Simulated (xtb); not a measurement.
xtb 6.7.1, GFN2-xTB: Ti(I)2(NEtMe)2 (CC[N](C)[Ti]([I])([I])[N](C)CC), 27 atoms. The geometry is a generated start, not checked to be a minimum at this level.

| Property | Value |
|---|---|
| method | GFN2-xTB |
| --acc | 1 (default) |
| --etemp (K) | 300 (default) |
| detailed input (--input) | none: ANC optimiser, Lindh (1995) Hessian, microcycle=20, maxdispl=1.0, hlow=0.01 (default) |
| basis functions | 78 |
| valence electrons | 68 |

```xyz
27

Ti     1.2216    -0.3272    -0.1017
I      2.9381     0.9497    -1.6891
I      2.3447    -2.5375     0.8861
N     -0.2847    -0.8327    -0.9694
C     -1.6746    -0.6003    -0.6691
C     -0.0565    -1.5789    -2.1903
C     -0.5221    -3.0403    -2.1123
H     -2.2250    -1.5452    -0.5624
H     -2.1613    -0.0127    -1.4649
H     -1.7535    -0.0566     0.2777
H     -0.5674    -1.0809    -3.0362
H      1.0315    -1.5787    -2.4014
H     -1.6079    -3.1043    -2.0888
H     -0.1672    -3.5854    -2.9829
H     -0.1191    -3.5125    -1.2152
N      0.8200     0.8801     1.1912
C      1.4791     0.9531     2.4745
C      0.2438     2.1380     0.7635
C     -0.9882     2.5651     1.5735
H      0.7690     1.1823     3.2809
H      2.2536     1.7402     2.4746
H      1.9544    -0.0070     2.7139
H      1.0027     2.9398     0.8340
H     -0.0505     2.0340    -0.2964
H     -0.7075     2.8609     2.5816
H     -1.4696     3.4114     1.0905
H     -1.7035     1.7456     1.6383
```

Charge 0 and multiplicity 1 are set for this test and not shown to be the ground state.

The structure is relaxed from this start with --opt LEVEL for the levels crude, sloppy, loose, lax, normal, tight, vtight, extreme, once each. Up to the end of the extreme run atoms move by at most 0.32 Å along an axis.

Problem. Which level is enough to come within 5 meV of the tightest end point?

Solution. normal: 21 cycles against 38, ending 0.30 meV above.

| level | cycles | energy above the extreme run (meV) | gradient norm (eV/Å) |
|---|---|---|---|
| crude | 1 | 9.8 | 0.086 |
| sloppy | 1 | 9.8 | 0.086 |
| loose | 1 | 9.8 | 0.086 |
| lax | 1 | 9.8 | 0.086 |
| normal | 21 | 0.30 | 0.018 |
| tight | 27 | 0.13 | 0.0078 |
| vtight | 37 | under 0.01 | 0.0030 |
| extreme | 38 | — | 0.0014 |
